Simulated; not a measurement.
The parent structure is a hypothetical form of B at zero pressure, not one of boron's known icosahedral phases (space group Cmce, No. 64; a = 2.925 Å, b = 5.306 Å, c = 3.249 Å). Axes: x, y, z lie along a, b, c of the conventional cell.

Computed with PBEsol, PAW, 420 eV (no SOC).

Base values:

```
Item                            Result
-----------------------------  -------
Pressure                       0.0 GPa
Shortest interatomic distance  1.758 Å
```

Modification: uniaxial strain ε_zz = −1.02 %, all other strain components held at zero; the atoms relax in the strained cell.

How does this affect the pressure?

The pressure goes from zero to 2.7 GPa.

What does the calculation give for the shortest interatomic distance after the change?

The shortest interatomic distance falls by 0.002 Å, from 1.758 Å to 1.755 Å.

Predict the new energy relative to the base.

The energy rises by 1.4 meV/atom.

For a metal this mesh is rough: anisotropic stresses are uncertain by several tenths of a GPa, and small strain energies follow. Relaxations keep the symmetry of their start, so a distortion to a lower symmetry or another phase is not found.
